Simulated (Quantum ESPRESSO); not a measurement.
# Worked example: self-consistent single point of Mg6ZnB (Amm2, 8 atoms in the cell) in Quantum ESPRESSO

Level of theory: PBEsol, PseudoDojo standard norm-conserving (PBESOL) pseudopotentials (plane waves; Quantum ESPRESSO 7.5).

Input:

```fortran
&CONTROL
  calculation = 'scf',
  outdir = './out',
  pseudo_dir = './',
  tprnfor = .true.,
  tstress = .true.,
/
&SYSTEM
  ibrav = 0,
  nat = 8,
  ntyp = 3,
  ecutwfc = 85,
  occupations = 'smearing',
  smearing = 'fermi-dirac',
  degauss = 0.0073499,
/
&ELECTRONS
  conv_thr = 1.0d-9,
  mixing_beta = 0.3,
/
ATOMIC_SPECIES
Mg    24.3050  Mg.upf
Zn    65.3800  Zn.upf
B     10.8100  B.upf
CELL_PARAMETERS {angstrom}
   3.88560000     0.00000000     0.00000000
   0.00000000     4.04724500     4.88494500
   0.00000000    -4.04724500     4.88494500
ATOMIC_POSITIONS {angstrom}
Mg    1.94280000    2.60359271    6.17320269
Mg    1.94280000   -2.60359271    6.17320269
Mg    1.94280000    0.00000000    8.52432672
Mg    0.00000000    1.87411727    3.76345933
Mg    0.00000000   -1.87411727    3.76345933
Mg    0.00000000    0.00000000    6.25624676
Zn    1.94280000    0.00000000    4.19753554
B     0.00000000    0.00000000    0.22832233
K_POINTS {automatic}
5 3 3  0 0 0
```

Output (repeated stretches shortened):

```
     Message from routine setup:
     using ibrav=0 with symmetry is DISCOURAGED, use correct ibrav instead
     G-vector sticks info
     --------------------
     sticks:   dense  smooth     PW     G-vecs:    dense   smooth      PW
     Sum        2389    2389    659               109841   109841   15837

     bravais-lattice index     =            0
     lattice parameter (alat)  =       7.3427  a.u.
     unit-cell volume          =    1036.8212 (a.u.)^3
     number of atoms/cell      =            8
     number of atomic types    =            3
     number of electrons       =        83.00
     number of Kohn-Sham states=           50
     kinetic-energy cutoff     =      85.0000  Ry
     charge density cutoff     =     340.0000  Ry
     scf convergence threshold =      1.0E-09
     mixing beta               =       0.3000
     number of iterations used =            8  plain     mixing
     Exchange-correlation= PBESOL
                           (   1   4  10   8   0   0   0)

     crystal axes: (cart. coord. in units of alat)
               a(1) = (   1.000000   0.000000   0.000000 )
               a(2) = (   0.000000   1.041601   1.257192 )
               a(3) = (   0.000000  -1.041601   1.257192 )

     reciprocal axes: (cart. coord. in units 2 pi/alat)
               b(1) = (  1.000000  0.000000 -0.000000 )
               b(2) = ( -0.000000  0.480030  0.397712 )
               b(3) = (  0.000000 -0.480030  0.397712 )

     ./Mg.upf
     Pseudo is Norm-conserving, Zval = 10.0
     Using radial grid of 1510 points,  4 beta functions with:

     ./Zn.upf
     Pseudo is Norm-conserving + core correction, Zval = 20.0
     Using radial grid of 1312 points,  6 beta functions with:

     ./B.upf
     Pseudo is Norm-conserving + core correction, Zval =  3.0
     Using radial grid of 1534 points,  4 beta functions with:

     atomic species   valence    mass     pseudopotential
     Mg               10.00    24.30500     Mg( 1.00)
     Zn               20.00    65.38000     Zn( 1.00)
     B                 3.00    10.81000     B ( 1.00)

      4 Sym. Ops. (no inversion) found

   Cartesian axes

     site n.     atom                  positions (alat units)
         1        Mg     tau(   1) = (   0.5000000   0.6700619   1.5887386  )
         2        Mg     tau(   2) = (   0.5000000  -0.6700619   1.5887386  )
         3        Mg     tau(   3) = (   0.5000000   0.0000000   2.1938251  )
         4        Mg     tau(   4) = (   0.0000000   0.4823238   0.9685658  )
         5        Mg     tau(   5) = (   0.0000000  -0.4823238   0.9685658  )
         6        Mg     tau(   6) = (   0.0000000   0.0000000   1.6101109  )
         7        Zn     tau(   7) = (   0.5000000   0.0000000   1.0802799  )
         8        B      tau(   8) = (   0.0000000   0.0000000   0.0587612  )

     number of k points=    12  Fermi-Dirac smearing, width (Ry)=  0.0073
                       cart. coord. in units 2pi/alat
        k(    1) = (   0.0000000   0.0000000   0.0000000), wk =   0.0444444
        k(    2) = (   0.0000000  -0.1600101   0.1325706), wk =   0.1777778
        k(    3) = (   0.0000000   0.0000000   0.2651412), wk =   0.0888889
   [... 9 lines left out ...]

     Dense  grid:   109841 G-vectors     FFT dimensions: (  45,  72,  72)

     Initial potential from superposition of free atoms

     starting charge      82.9949, renormalised to      83.0000

     Self-consistent Calculation

     iteration #  1     ecut=    85.00 Ry     beta= 0.30
     Davidson diagonalization with overlap
     ethr =  1.00E-02,  avg # of iterations =  5.2

     total energy              =   -1135.00771923 Ry
     estimated scf accuracy    <       0.94092292 Ry

     iteration #  2     ecut=    85.00 Ry     beta= 0.30
     Davidson diagonalization with overlap
     ethr =  1.13E-03,  avg # of iterations =  3.2

     total energy              =   -1135.20434488 Ry
     estimated scf accuracy    <       0.44394984 Ry

     iteration #  3     ecut=    85.00 Ry     beta= 0.30
     Davidson diagonalization with overlap
     ethr =  5.35E-04,  avg # of iterations =  2.0

     total energy              =   -1135.25651625 Ry
     estimated scf accuracy    <       0.01816402 Ry

   [... 7 blocks of this kind left out ...]

     iteration # 11     ecut=    85.00 Ry     beta= 0.30
     Davidson diagonalization with overlap
     ethr =  2.11E-10,  avg # of iterations =  1.8

     total energy              =   -1135.25688324 Ry
     estimated scf accuracy    <          2.3E-09 Ry

     iteration # 12     ecut=    85.00 Ry     beta= 0.30
     Davidson diagonalization with overlap
     ethr =  2.79E-12,  avg # of iterations =  3.4

     End of self-consistent calculation

          k = 0.0000 0.0000 0.0000 ( 13745 PWs)   bands (ev):

  -119.1669 -73.4856 -73.4736 -73.4596 -68.8709 -68.8110 -68.8090 -68.7248
   -68.7248 -68.5181 -35.8519 -35.8340 -35.8315 -35.8008 -35.7887 -35.7692
   -35.7541 -35.7522 -35.7512 -35.7086 -35.7076 -35.7008 -35.7007 -35.6743
   -35.6736 -35.5392 -35.4889 -35.4636  -1.4702  -0.4719  -0.4123  -0.3642
    -0.3560  -0.3442   0.9977   2.7213   3.0943   3.7696   4.9307   5.2479
     6.5753   6.7979   8.3078   9.3224   9.3258  11.3471  11.6693  11.8842
    11.9368  12.0681

          k = 0.0000-0.1600 0.1326 ( 13717 PWs)   bands (ev):

  -119.1669 -73.4856 -73.4736 -73.4596 -68.8709 -68.8110 -68.8090 -68.7248
   -68.7248 -68.5181 -35.8518 -35.8340 -35.8311 -35.8004 -35.7891 -35.7687
   -35.7540 -35.7525 -35.7513 -35.7087 -35.7079 -35.7010 -35.7005 -35.6750
   -35.6728 -35.5393 -35.4890 -35.4636  -1.1817  -0.4835  -0.4125  -0.3654
    -0.3594  -0.3444   0.2927   2.6118   3.3252   3.7321   5.1005   5.7349
     6.6568   7.3053   8.9171   9.1225   9.6466  10.3668  10.7377  11.1789
    11.2337  12.1602

   [... 10 blocks of this kind left out ...]

     the Fermi energy is     6.7846 ev

!    total energy              =   -1135.25688324 Ry
     estimated scf accuracy    <          8.4E-10 Ry
     smearing contrib. (-TS)   =      -0.00943296 Ry
     internal energy E=F+TS    =   -1135.24745028 Ry

     The total energy is F=E-TS. E is the sum of the following terms:
     one-electron contribution =    -923.02645475 Ry
     hartree contribution      =     448.61827333 Ry
     xc contribution           =    -140.19901540 Ry
     ewald contribution        =    -520.64025346 Ry

     convergence has been achieved in  12 iterations

     Forces acting on atoms (cartesian axes, Ry/au):

     atom    1 type  1   force =     0.00000000    0.00159388    0.00061307
     atom    2 type  1   force =     0.00000000   -0.00159388    0.00061307
     atom    3 type  1   force =     0.00000000    0.00000000    0.00055993
     atom    4 type  1   force =     0.00000000   -0.00571033    0.00355288
     atom    5 type  1   force =     0.00000000    0.00571033    0.00355288
     atom    6 type  1   force =     0.00000000    0.00000000   -0.00922378
     atom    7 type  2   force =     0.00000000    0.00000000    0.00052072
     atom    8 type  3   force =     0.00000000    0.00000000   -0.00018880

     Total force =     0.013490     Total SCF correction =     0.000087

          total   stress  (Ry/bohr**3)                   (kbar)     P=      -10.06
  -0.00002440   0.00000000   0.00000000           -3.59        0.00        0.00
   0.00000000  -0.00008841   0.00000000            0.00      -13.01        0.00
   0.00000000   0.00000000  -0.00009232            0.00        0.00      -13.58

   JOB DONE.
```

The run converged in 12 iterations.

The starting cell comes from a database of computed structures (which also holds hypothetical and non-ambient phases and stackings), without a prior relaxation at this level.

Cost on one core of a shared machine: roughly 2 min.
